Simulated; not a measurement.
The starting structures come from a database of crystals and need not be the phases stable at ambient conditions.

The first run of each system starts from parallel moments on all its atoms from V to Ni; any other order comes from its own run or couplings.

Data:

```yaml
crystal:
  lattice:
    - [3.09002, 0.00000, 0.00000]
    - [-1.54501, 2.67604, 0.00000]
    - [0.00000, 0.00000, 4.98868]
  atoms:
    - { symbol: Li, position: [0.33333, 0.66667, 0.85777] }
    - { symbol: Li, position: [0.66667, 0.33333, 0.14223] }
    - { symbol: Ni, position: [0.00000, 0.00000, 0.50000] }
    - { symbol: O, position: [0.66667, 0.33333, 0.73403] }
    - { symbol: O, position: [0.33333, 0.66667, 0.26597] }
```

Space group of this cell: P-3m1. The cell is taken as given; by PBEsol+U its mean pressure is 1.0 GPa.

Signs of the converged moments (0: under 0.4 μB), in the order of the atoms: 0 0 + 0 0.

Imposed collinear ferromagnetic reference state. Couplings at constrained moments on a 12×12×6 mesh, U_eff Ni 6.20 eV. Fermi-Dirac width 0.05 eV. Tables hold the largest couplings alone.

Convention: E = −Σ J_ij e_i·e_j over ordered pairs i ≠ j of unit vectors, so each pair counts twice and J > 0 favours parallel moments.

### Question
Give the site moments and the largest exchange couplings that PBEsol+U run with an electronic-structure code yields.

### Answer
Moments (μB, in spheres of 0.41 times each site's shortest bond): Ni3 1.68.

```csv
site,partner,distance (Å),neighbours,J (meV)
Ni3,Ni3,3.09,6,1.16
Ni3,Ni3,7.32,6,-0.09
```
